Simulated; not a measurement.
A self-consistent single point of the (001) slab of Re (cut from a double-hcp parent of space group no. 194, a hypothetical stacking and not rhenium's stable hcp; 4 atoms in the cell) with the unnamed code.

Method: PBE (plane waves, PAW; the unnamed code).

```xyz
4
Lattice="2.7656 0.0000 0.0000 -1.3828 2.3950 0.0000 0.0000 0.0000 22.7041" Properties=species:S:1:pos:R:3 pbc="T T T"
Re     0.0000     0.0000    14.7041
Re     0.0000     0.0000    10.2347
Re     0.0000     1.5967     8.0000
Re     1.3828     0.7983    12.4694
```

Reference input (self-consistent single point, DFT, PBE, plane waves, default PAW files): basis.ecutwfc = 420 eV; kpoints.mp_grid.grid = 18 18 1; hamiltonian.xc = pbe; hamiltonian.pseudopotentials = {kind: paw} (the program's default PAW files); scf.occupations.method = gaussian; scf.occupations.width = 0.1 eV. This run's input differs from it in these lines:

Unnamed-code input:
```diff
@@ -18,3 +18,3 @@
 scf:
-  occupations: { method: gaussian, width: 0.1 }
+  occupations: { method: gaussian, width: 0.03 }
 output:
```

Output, abridged:

```
SCF iter   1: F=—  HF=-43469.926052 eV  |F-HF|=—  |Δ(HF+E_count)|=         —  Δρ=6.40e-3  dr2=2.96e-1  ethr=1.77e-3  ⟨swp⟩=8.4  Hψ=6384  notcnv=0
all-band conjugate gradients solve this SCF's bands
preconditioner: auto → LDOS
SCF iter   2: F=—  HF=-43469.919937 eV  |F-HF|=—  |Δ(HF+E_count)|=   6.11e-3  Δρ=2.89e-3  dr2=5.52e-2  ethr=4.93e-4  ⟨swp⟩=2.2  Hψ=2228  notcnv=0  defer=58
   [... lines left out ...]
SCF iter   6: F=—  HF=-43469.915541 eV  |F-HF|=—  |Δ(HF+E_count)|=   7.61e-7  Δρ=5.13e-5  dr2=1.74e-5  ethr=3.72e-7  ⟨swp⟩=2.0  Hψ=1746  notcnv=0  defer=58
SCF iter   7: F=—  HF=-43469.915541 eV  |F-HF|=—  |Δ(HF+E_count)|=   5.31e-7  Δρ=2.02e-5  dr2=2.15e-6  ethr=2.90e-8  ⟨swp⟩=2.2  Hψ=1885  notcnv=0  defer=58
SCF iter   8: F=—  HF=-43469.915541 eV  |F-HF|=—  |Δ(HF+E_count)|=   2.74e-8  Δρ=7.15e-6  dr2=1.99e-7  ethr=3.59e-9  ⟨swp⟩=2.0  Hψ=1761  notcnv=0  defer=58
SCF iter   9: F=-43469.915541 eV  HF=-43469.915541 eV  |F-HF|=2.24e-8  |Δ(HF+E_count)|=   9.68e-8  Δρ=3.47e-6  dr2=3.94e-8  ethr=1.67e-10  ⟨swp⟩=10.8  Hψ=6300  notcnv=0
SCF 1 converged in 9 iterations: F = -43469.915541 eV  dr2 = 3.94e-8
Free energy (F): -43469.915541 eV
Internal energy: -43469.912793 eV  (E = F + TS)
E sigma→0 (E₀):  -43469.914167 eV
Entropy (-TS):   -0.002748 eV (-0.687 meV/atom)
Fermi energy:    6.372289 eV
--- Forces (eV/Å), atoms counted from 1 ---
  atom   1  Re    -0.00000000    -0.00000000    -1.05241982
  atom   2  Re    -0.00000000    -0.00000000    -1.55026802
  atom   3  Re     0.00000000    -0.00000000     0.99889423
  atom   4  Re     0.00000000     0.00000000     1.60376334
--- Stress (GPa, compression-positive) ---
       -4.345575       0.000000       0.000000
       -0.000000      -4.345575       0.000000
        0.000000       0.000000      -3.571101
  P = ⅓ Tr σ = -4.0874 GPa (-40.874 kbar)
  The stress holds the Pulay correction. Without it, at fixed plane waves, as pw.x and ABINIT print it: P = -4.1514 GPa
```

The run converged in 9 iterations. Against the reference run the free energy goes up by 2.8 meV/atom and the largest force goes from 1.581 to 1.604 eV/Å.

The starting cell comes from a database of computed structures (which also holds hypothetical and non-ambient phases and stackings), without a prior relaxation at this level. The slab is cut from that crystal, and its faces are unrelaxed. Its lattice was rescaled in the plane by a random factor within 2.5 % of one. Spin-orbit coupling is off. Spin polarisation is off. The two faces of this cut differ, and no dipole correction was used. Forces in this geometry exceed 1 eV/Å.
